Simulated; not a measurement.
```yaml
crystal:
  lattice:
    - [-0.02153, 4.52257, 4.52366]
    - [4.50214, 0.00000, 4.50214]
    - [4.52366, 4.52257, -0.02153]
  atoms:
    - { symbol: W, position: [0.00000, 0.00000, 0.00000] }
    - { symbol: Zr, position: [0.00000, 0.00000, 0.50000] }
    - { symbol: Zr, position: [0.00000, 0.50000, 0.00000] }
    - { symbol: Zr, position: [0.00000, 0.50000, 0.50000] }
    - { symbol: Zr, position: [0.50000, 0.00000, 0.00000] }
    - { symbol: W, position: [0.50000, 0.00000, 0.50000] }
    - { symbol: Zr, position: [0.50000, 0.50000, 0.00000] }
    - { symbol: Zr, position: [0.50000, 0.50000, 0.50000] }
    - { symbol: N, position: [0.25091, 0.24909, 0.25091] }
    - { symbol: N, position: [0.25000, 0.24403, 0.75000] }
    - { symbol: N, position: [0.24909, 0.75091, 0.24909] }
    - { symbol: N, position: [0.25000, 0.75597, 0.75000] }
    - { symbol: N, position: [0.75000, 0.24403, 0.25000] }
    - { symbol: N, position: [0.75091, 0.24909, 0.75091] }
    - { symbol: N, position: [0.75000, 0.75597, 0.25000] }
    - { symbol: N, position: [0.74909, 0.75091, 0.74909] }
```

The mixing enthalpy is taken against the end members in the rock salt type (which need not be the stable form of WN), relaxed in the same cell and mesh, with WN held in the symmetric form, which may not be a minimum.

These are PBE (plane waves to 420 eV, PAW) values and carry that method's errors. Spin–orbit coupling is left out; with elements this heavy it can move edges by tenths of an eV. Its k-point mesh 5×5×5, Fermi–Dirac width 0.05 eV.

Question: Give the composition and order of this alloy cell, and its volume, bond lengths and mixing enthalpy.

Answer: A 16-atom cell of (Zr,W)N started in the rock salt structure, site fractions Zr 0.750, W 0.250, short-range order -0.11 in the first shell of the mixed sites (0 is random, a negative value favours unlike neighbours), space group Cmmm at the end, an ordered arrangement that its symmetry holds.
* **volume per atom**: 11.57 Å³
* **N–Zr bonds**: 2.269 Å on average, from 2.262 to 2.289 (36)
* **N–W bonds**: 2.241 Å on average, from 2.235 to 2.253 (12)
* **mixing enthalpy per site of the mixed sublattice**: -91 meV
* **departure of the mean lattice parameter from Vegard's line**: -0.2 %
